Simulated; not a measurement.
Amorphous cells of Ga, O: the gap between the highest filled and lowest empty level at the zone centre, by PBE and by a single point of HSE06 on the same geometry (PBE, scalar-relativistic without spin-orbit coupling (plane waves to 420 eV, PAW); exact exchange cut at the cells' faces). The networks come from melt-quench runs on the CHGNet potential at compositions and starting densities chosen by hand, with anions pushed apart in the CHGNet dynamics, and DFT then relaxed them. The cells are small and were quenched far faster than real films, so single cells scatter. Defect or tail levels can set these gaps. The rows are the first to finish with both values and no moments.

| cell | PBE gap x (eV) | HSE06 gap y (eV) |
|---|---|---|
| A (Ga28O42, 4.82 g/cm3) | 1.15 | 2.75 |
| B (Ga30O45, 4.86 g/cm3) | 1.48 | 3.16 |
| C (Ga28O42, 4.82 g/cm3) | 1.50 | 3.09 |
| D (Ga28O42, 4.80 g/cm3) | 1.51 | 3.16 |
| E (Ga20O30, 4.66 g/cm3) | 1.61 | withheld |
| F (Ga24O36, 4.97 g/cm3) | 1.70 | 3.42 |
| G (Ga20O30, 4.65 g/cm3) | 1.84 | 3.53 |

Q: Fit a straight line through the 6 full rows and predict the withheld value for E (Ga20O30, 4.66 g/cm3).

A: Means: x = 1.530, y = 3.185. Slope = Σ(Δx Δy) / Σ(Δx²) = 0.3168 / 0.2732 = 1.16; the r.m.s. residual is 0.033. Prediction: 3.185 + 1.16 × (1.61 − 1.530) = 3.28. The run gave 3.27, 0.01 below the line.
